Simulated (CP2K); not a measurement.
A user runs CP2K on the (100) slab of Ba3Y (cut from a parent of space group no. 194; 8 atoms in the cell) and asks whether the run is sound. The aim is a self-consistent single point with DFT PBE, GPW, DZVP-MOLOPT-SR-GTH basis, GTH-PBE potentials (GTH_POTENTIALS).

Cell that was meant: a = 6.7362 Å, b = 8.4442 Å, c = 21.0348 Å, α = 90.00°, β = 90.00°, γ = 90.00°.

Part of the input:

```
        SIGMA [eV] 0.136
      &END SMEAR
    &END SCF
    &XC
      &XC_FUNCTIONAL PBE
      &END XC_FUNCTIONAL
    &END XC
```

The program printed (abridged):

```
 GLOBAL| Method name                                                        CP2K
   [... lines left out ...]
 RS_GRID|   Bounds   3           -144     143                Points:         288

   [... 4 blocks of this kind left out ...]

 Number of electrons:                                                         82
 Number of occupied orbitals:                                                 41
 Number of molecular orbitals:                                                55

 Number of orbital functions:                                                136
 Number of independent orbital functions:                                    136
 SCF WAVEFUNCTION OPTIMIZATION

  Step     Update method      Time    Convergence         Total energy    Change

 *** WARNING in fm/cp_fm_elpa.F:518 :: Setting real_kernel for ELPA failed ***

     1 NoMix/Diag. 0.30E+00      -     1.39074389      -229.9138266859 -2.30E+02

 *** WARNING in fm/cp_fm_elpa.F:518 :: Setting real_kernel for ELPA failed ***

     2 Broy./Diag. 0.30E+00      -     0.04987822      -225.0691849205  4.84E+00

 *** WARNING in fm/cp_fm_elpa.F:518 :: Setting real_kernel for ELPA failed ***

     3 Broy./Diag. 0.30E+00      -     0.27537013      -226.7698956194 -1.70E+00

   [... lines left out ...]

    32 Broy./Diag. 0.30E+00      -     0.00000115      -229.2492242515  4.50E-06

 *** WARNING in fm/cp_fm_elpa.F:518 :: Setting real_kernel for ELPA failed ***

    33 Broy./Diag. 0.30E+00      -     0.00000116      -229.2492200082  4.24E-06

 *** WARNING in fm/cp_fm_elpa.F:518 :: Setting real_kernel for ELPA failed ***

    34 Broy./Diag. 0.30E+00      -     0.00000106      -229.2492212128 -1.20E-06

 *** WARNING in fm/cp_fm_elpa.F:518 :: Setting real_kernel for ELPA failed ***

    35 Broy./Diag. 0.30E+00      -     0.00000066      -229.2492252733 -4.06E-06
  *** SCF run converged in    35 steps ***

  Overlap energy of the core charge distribution:               0.00000000000000
  Self energy of the core charge distribution:               -457.15853038817033
  Core Hamiltonian energy:                                     92.58644860193570
  Hartree energy:                                             167.46140241671955
  Exchange-correlation energy:                                -32.13909273790592
  Smearing free energy correction:                              0.00054684461032
  Fermi energy:                                                 0.02662241638448

  Total energy:                                              -229.24922527328695

                     Mulliken Population Analysis

   [... lines left out ...]
 STRESS|                        x                   y                   z
 STRESS|      x       -1.19284083283E+04   4.77605756339E-08  -2.58687168735E-09
 STRESS|      y        4.77605756339E-08   3.08440562826E+03  -2.38949020946E-03
 STRESS|      z       -2.58687168735E-09  -2.38949020946E-03  -3.78439579916E+03
 STRESS| 1/3 Trace                                            -4.20946616640E+03
```

Task: Is anything amiss in this input, and did it matter?

Result: The run is not sound. The fault is a single k-point for a small metallic cell. One k-point cannot sample the Fermi surface of a small cell. To fix it, use a converged k-point mesh. The run converged in 35 iterations without an error; against the sound input the free energy drops by 73.5 meV/atom and the largest force hardly changes in size (0.585 to 0.592 eV/Å), but it now sits on Ba instead of Y: on four of the Ba atoms the force component along the surface normal grows from 0.11 to 0.49 eV/Å, so the forces are wrong too. The full log also holds: “WARNING in fm/cp_fm_elpa.F:518 :: Setting real_kernel for ELPA failed”.

An input that runs soundly differs in these lines (not the only fix; some lines may just follow from the change or write a value another way):
```diff
+    &KPOINTS
+      SCHEME MONKHORST-PACK 4 3 1
+      GAMMA_CENTERED T
+    &END KPOINTS
```

With that input, the run converged in 31 iterations: free energy E − TS -6237.6009 eV; Fermi level (on the code's own zero) 0.59 eV; pressure averaged over the cell with its vacuum 0.07 GPa; largest force (vector length) 0.585 eV/Å (DFT PBE, GPW, DZVP-MOLOPT-SR-GTH basis, GTH-PBE potentials (GTH_POTENTIALS)).

On the sound input: the starting cell comes from a database of computed structures (which also holds hypothetical and non-ambient phases and stackings), without a prior relaxation at this level. The slab is cut from that crystal, and its faces are unrelaxed. Values carry the incompleteness of an atom-centred basis.
